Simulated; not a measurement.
Take C in the diamond structure (space group Fd-3m, No. 227; a = 3.572 Å) as the base.

(Cell as relaxed with PBE.)

Levels (PAW, earlier PAW set): PBE (420 eV, no SOC); r2SCAN (500 eV, without spin-orbit coupling).

Each level relaxes its own structure.

| base | PBE | r2SCAN |
|---|---|---|
| volume per atom | 5.70 Å³ | 5.64 Å³ |
| lattice parameter a | 3.572 Å | 3.560 Å |
| band gap | 4.13 eV | 4.36 eV |

It is then changed as follows: cell and atoms relaxed at a pressure of 0.7 GPa.

| quantity | PBE | r2SCAN |
|---|---|---|
| smallest direct gap | 5.59 eV | ? |
| shortest interatomic distance | 1.546 Å | ? |

Task: Predict the r2SCAN column.

Result: 
- smallest direct gap, r2SCAN: 5.90 eV
- shortest interatomic distance, r2SCAN: 1.541 Å

PBE's smallest direct gap lies 0.31 eV below r2SCAN's; PBE's shortest interatomic distance lies 0.005 Å above r2SCAN's (0.3 %). Neither level is exact; r2SCAN is the comparison here, not a measurement.

Load acts through the strain it causes; cell and atoms are relaxed under it. Stability against distortions was not tested.
